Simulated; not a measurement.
NaF (rock salt), cut as (110) film, 2 layers, bare; geometry relaxed with PBE. The relaxation kept the symmetry of its start, so a lower minimum of less symmetry isn't excluded. The in-plane lattice is held at the bulk value. The smallest surface cell admits no reconstruction. With PBE the gap on the k-mesh of the run is 4.93 eV. k-points: Γ-centred 6×8×1 mesh; occupations: Fermi-Dirac, 0.020 eV; spin polarisation not allowed. No spin-orbit coupling.

Q: What gap does the program with HSE06 give on the same geometry and mesh?

A: 6.80 eV, wider by 1.87 eV.
